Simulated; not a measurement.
# A computed series for GaN: point defects

The parent structure is an 8-atom supercell of GaN in the wurtzite structure (space group P6_3mc, No. 186) at its relaxed geometry.

```
CELL_PARAMETERS angstrom
      4.77495    -2.75682     0.00000
      1.59165     2.75682     0.00000
      0.00000     0.00000     5.18388
ATOMIC_POSITIONS crystal
  Ga 0.16667 0.50000 0.00099
  Ga 0.66667 0.00000 0.00099
  Ga 0.83333 0.50000 0.50099
  Ga 0.33333 0.00000 0.50099
  N  0.16667 0.50000 0.62421
  N  0.66667 0.00000 0.62421
  N  0.83333 0.50000 0.12421
  N  0.33333 0.00000 0.12421
```

One neutral defect a cell, atoms relaxed at fixed cell. Defects are named by their starting site. The N atom put on a Ga site did not stay there: it moved off and bound to a host N atom at 1.11 Å, as in an N2 molecule, leaving the Ga site empty.

Level of theory: r2SCAN (PAW; 500 eV plane waves; without spin-orbit coupling), earlier PAW set.

```csv
change,pressure,largest displacement of a host atom from its site in the perfect cell
perfect supercell,0.0 GPa,–
"As on a N site, symmetric start",41.0 GPa,0.42 Å
"As on a Ga site, symmetric start",7.9 GPa,0.96 Å
"N interstitial (started 1.95 Å from the nearest host atom), symmetric start",18.3 GPa,0.20 Å
N on a Ga site (antisite),10.7 GPa,0.55 Å
"Ga on a N site (antisite), symmetric start",36.8 GPa,0.52 Å
```

Other magnetic orders, which the real material may have, were not ruled out. In so small a cell the defect repeats every few ångströms: this is an ordered compound, not a dilute defect. The mesh was chosen for an insulator and is coarse for the gapless case. Defects with a symmetric start kept the site's symmetry and may sit on a saddle; the others started slightly shaken. Seeded moments were not kept for As on a N site, As on a Ga site, N interstitial (started 1.95 Å from the nearest host atom) and N on a Ga site (antisite) and more.
